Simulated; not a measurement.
LaRh3B2, pressure series

Take LaRh3B2 (space group P6/mmm, No. 191) as the base.

```xyz
6
Lattice="5.4424 0.0000 0.0000 -2.7212 4.7133 0.0000 0.0000 0.0000 3.1240" Properties=species:S:1:pos:R:3 pbc="T T T"
La     0.0000     0.0000     0.0000
B      0.0000     3.1422     0.0000
B      2.7212     1.5711     0.0000
Rh     2.7212     0.0000     1.5620
Rh     1.3606     2.3566     1.5620
Rh    -1.3606     2.3566     1.5620
```

Cell and atoms are relaxed at each pressure.

Level of theory: PBEsol (PAW, no SOC).

Notes on the quantities. enthalpy: H = E + PV relative to the base's energy.

| change | volume per atom | enthalpy |
|---|---|---|
| base | 13.36 Å³ | – |
| pressure 0.3 GPa | 13.34 Å³ | +0.02 eV/atom |
| pressure 0.7 GPa | 13.31 Å³ | +0.06 eV/atom |
| pressure 1.5 GPa | 13.27 Å³ | +0.12 eV/atom |
| pressure 3 GPa | 13.18 Å³ | +0.25 eV/atom |
| pressure 5 GPa | 13.07 Å³ | +0.41 eV/atom |
| pressure 7.5 GPa | 12.93 Å³ | +0.62 eV/atom |
| pressure 10 GPa | 12.80 Å³ | +0.82 eV/atom |

Load acts through the strain it causes; cell and atoms are relaxed under it. No phonon test of stability was made. No other phases were tried under pressure. All final runs are without spin polarisation.
